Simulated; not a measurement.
**GaN: Ga vacancy, symmetric start**

Base system: a 24-atom supercell of GaN in the wurtzite structure (space group P6_3mc, No. 186; a = 3.183 Å, c = 5.186 Å) at its relaxed geometry.

One thing is altered: a neutral Ga vacancy, symmetric start, atoms relaxed at fixed cell.

Method: PBEsol, PAW, 420 eV (scalar-relativistic without spin-orbit coupling), earlier PAW set. k-mesh 4×4×4 (Γ-centred); smearing 0.01 eV (Fermi–Dirac).

The pressure goes from zero to 1.7 GPa and the gap of the supercell goes from 1.88 eV to zero. The total moment of the cell comes out as 3.0 μB and the energy gained by relaxation amounts to 0.49 eV. The largest displacement of a host atom from its site in the perfect cell is 0.21 Å.

Cost of the whole job for the changed cell (relaxation, final SCF and bands): about 24 core-minutes (a rough figure).

Other magnetic orders, which the real material may have, were not ruled out. The cell is small, so the values are those of an ordered compound at a high defect concentration; dilute-limit values will differ. A case with no gap was solved on a k-mesh chosen for an insulator, which is coarse for it. The atoms started on their sites in the perfect crystal; the skewed supercell with the vacancy has no symmetry (P1), so none constrained the relaxation. The defect cell is spin-polarised and ends with 3.0 μB.
